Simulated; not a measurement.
**Effect of pressure 2.1 GPa on Cd**

Start from Cd in the hcp (Mg type) structure (space group P6_3/mmc, No. 194; a = 3.016 Å, c = 5.819 Å).

The change: cell and atoms relaxed at a pressure of 2.1 GPa.

Computed with PBE, PAW, 420 eV (no spin-orbit coupling). Γ-centred 18×18×8 mesh, Fermi–Dirac width 0.05 eV. The cell shape of Cd is soft and depends on the k-mesh: without pressure, a 12×12×6 mesh gives a = 2.998 Å and c = 5.933 Å. The changes in a and c/a below are therefore rough, and the small change in a is not resolved.

The volume per atom drops by 1.13 Å³, from 22.92 Å³ to 21.79 Å³ and the density rises by 0.423 g/cm³ (8.14 g/cm³ → 8.57 g/cm³). The lattice parameter a stays essentially unchanged (3.016 Å against 3.015 Å) and the c/a ratio decreases by 0.093 (1.929 → 1.836). The shortest interatomic distance hardly moves (3.016 Å against 3.015 Å) and the enthalpy H = E + PV relative to the base's energy amounts to +0.29 eV/atom. The band gap stays zero.

Load acts through the strain it causes; cell and atoms are relaxed under it. Stability against distortions was not tested.
